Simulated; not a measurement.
Starting structure for the (113) surface of silicon, 1 pair of surface atoms bonded, P on one of 4 atoms under the surface, H on every dangling bond (bottom of the slab: built like the top, H on every dangling bond, free).

```
CELL_PARAMETERS angstrom
      7.73575     0.00000     0.00000
      1.93394     6.41414     0.00000
      0.00000     0.00000    32.50000
ATOMIC_POSITIONS crystal
  Si 0.10077 0.00000 0.29067
  Si 0.39923 0.00000 0.29067
  Si 0.40909 0.36364 0.30336
  Si 0.90909 0.36364 0.30336
  Si 0.13636 0.45455 0.34142
  Si 0.63636 0.45455 0.34142
  Si 0.54545 0.81818 0.35410
  Si 0.04545 0.81818 0.35410
  Si 0.27273 0.90909 0.39216
  Si 0.77273 0.90909 0.39216
  Si 0.68182 0.27273 0.40485
  Si 0.18182 0.27273 0.40485
  Si 0.40909 0.36364 0.44291
  Si 0.90909 0.36364 0.44291
  Si 0.81818 0.72727 0.45560
  Si 0.31818 0.72727 0.45560
  Si 0.54545 0.81818 0.49366
  Si 0.04545 0.81818 0.49366
  Si 0.95455 0.18182 0.50634
  Si 0.45455 0.18182 0.50634
  Si 0.68182 0.27273 0.54440
  Si 0.18182 0.27273 0.54440
  Si 0.09091 0.63636 0.55709
  Si 0.59091 0.63636 0.55709
  Si 0.81818 0.72727 0.59515
  Si 0.31818 0.72727 0.59515
  Si 0.22727 0.09091 0.60784
  Si 0.72727 0.09091 0.60784
  P  0.95455 0.18182 0.64590
  Si 0.45455 0.18182 0.64590
  Si 0.36364 0.54545 0.65858
  Si 0.86364 0.54545 0.65858
  Si 0.09091 0.63636 0.69664
  Si 0.59091 0.63636 0.69664
  Si 0.39923 0.00000 0.70933
  Si 0.10077 0.00000 0.70933
  H  0.06183 0.93987 0.24862
  H  0.46823 0.93987 0.24862
  H  0.38069 0.47724 0.26372
  H  0.88069 0.47724 0.26372
  H  0.11931 0.52276 0.73628
  H  0.61931 0.52276 0.73628
  H  0.43817 0.06013 0.75138
  H  0.03177 0.06013 0.75138
```

Level of theory: PBE (plane waves to 420 eV, PAW).

Slab: 44 atoms, 16.3 Å thick at the start with caps and adatoms; k 4x5x1, smearing 0.025 eV, dipole-corrected; 4 atoms held, the rest relaxed; no symmetry held; spin-polarised, no spin-orbit, no U. Held atoms (counted from 1): 17, 18, 19, 20.

Task: Which atoms move most when this structure relaxes, how far, and what energy is gained?

Result: the energy falls by 1.11 eV. It is one candidate, not shown to be the stable structure of the face. Moves over a fifth of the largest (Å, atoms counted from 1):

| atom | Δx | Δy | Δz |
|---|---|---|---|
| H44 | -0.18 | 0.28 | -0.44 |
| H37 | -0.20 | -0.15 | 0.26 |
| H43 | 0.13 | 0.11 | -0.28 |
| H38 | 0.13 | -0.16 | 0.22 |
| Si36 | -0.03 | -0.05 | -0.26 |
| Si35 | 0.08 | -0.11 | -0.20 |
| Si1 | -0.07 | 0.07 | 0.16 |
| H41 | 0.06 | 0.14 | 0.01 |
| Si2 | 0.05 | 0.03 | 0.14 |
| Si31 | -0.01 | -0.12 | -0.08 |
| Si5 | 0.02 | 0.09 | 0.07 |
| Si27 | 0.02 | 0.00 | -0.12 |
| P29 | 0.10 | 0.02 | -0.06 |

Path of the relaxation:

```csv
step,E − E_final (eV),largest force component (eV/Å)
1,1.112,1.283
2,0.191,0.532
3,0.038,0.218
4,0.004,0.086
5,0.000,0.023
6,0.000,0.023
```
